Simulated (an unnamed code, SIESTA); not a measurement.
A SIESTA input for a self-consistent single point of Sr₂Ir (Fm-3m, 3 atoms in the cell) (DFT, LDA PW92, numerical atomic orbitals TZP, PseudoDojo LDA standard norm-conserving potentials (rewritten from UPF to PSML)):

```
# files in the folder: Sr.psml Ir.psml (PseudoDojo LDA standard)
SystemName  Sr2Ir
SystemLabel siesta

NumberOfAtoms                3
NumberOfSpecies              2
%block ChemicalSpeciesLabel
  1 38 Sr
  2 77 Ir
%endblock ChemicalSpeciesLabel
LatticeConstant              1.0 Ang
%block LatticeVectors
     0.000000000    3.584416000    3.584416000
     3.584416000    0.000000000    3.584416000
     3.584416000    3.584416000    0.000000000
%endblock LatticeVectors
AtomicCoordinatesFormat      ScaledCartesian
%block AtomicCoordinatesAndAtomicSpecies
     5.376624000    5.376624000    5.376624000  1
     1.792208000    1.792208000    1.792208000  1
     0.000000000    0.000000000    0.000000000  2
%endblock AtomicCoordinatesAndAtomicSpecies

XC.functional                LDA
XC.authors                   PW92
PAO.BasisSize                TZP
PAO.EnergyShift              0.01 Ry
MeshCutoff                   400 Ry
%block kgrid.MonkhorstPack
    6   0   0  0.0
    0   6   0  0.0
    0   0   6  0.0
%endblock kgrid.MonkhorstPack
OccupationFunction           MP
OccupationMPOrder            0
ElectronicTemperature        136.0 meV

MaxSCFIterations             150
SCF.Mixer.Method             Broyden
SCF.Mixer.Weight             0.2
SCF.Mixer.History            6
SCF.DM.Tolerance             1.0E-05
Diag.ParallelOverK           true
WriteForces                  true
```

Problem. Give the unnamed-code input for the same structure, mesh, smearing and functional.

Solution. One input that does it (others would too):

Unnamed-code input:
```yaml
crystal:
  lattice:
    - [0.00000000, 3.58441600, 3.58441600]
    - [3.58441600, 0.00000000, 3.58441600]
    - [3.58441600, 3.58441600, 0.00000000]
  atoms:
    - { symbol: Sr, position: [0.75000000, 0.75000000, 0.75000000] }
    - { symbol: Sr, position: [0.25000000, 0.25000000, 0.25000000] }
    - { symbol: Ir, position: [0.00000000, 0.00000000, 0.00000000] }
basis:
  ecutwfc: 420.0
kpoints:
  mp_grid: { grid: [6, 6, 6] }
hamiltonian:
  xc: lda
  pseudopotentials: { paw: { folder: ./paw }, kind: paw }
scf:
  occupations: { method: gaussian, width: 0.136 }
output:
  forces: true
  eigenvalues: true
  stress: true
```

Basis, cutoffs, solver keys and any potentials are the target program's own. This input uses DFT, LDA (PW92), plane waves, PAW files made with PBE. Both programs use the PW92 parametrisation here, but their basis sets and potentials differ. Both were run: pressure 3.08 GPa in SIESTA and -2.51 in the unnamed code. The unnamed code's pressure is the one without its finite-basis correction.

On SIESTA: the starting cell comes from a database of computed structures (which also holds hypothetical and non-ambient phases and stackings), without a prior relaxation at this level. Its lattice was rescaled by a random factor within 2.5 % of one. Spin polarisation is off. Values carry the incompleteness of an atom-centred basis. With a pressure of about 3 GPa the cell is away from its equilibrium volume at this level.

On the unnamed code: the starting cell comes from a database of computed structures (which also holds hypothetical and non-ambient phases and stackings), without a prior relaxation at this level. Its lattice was rescaled by a random factor within 2.5 % of one. Spin polarisation is off.
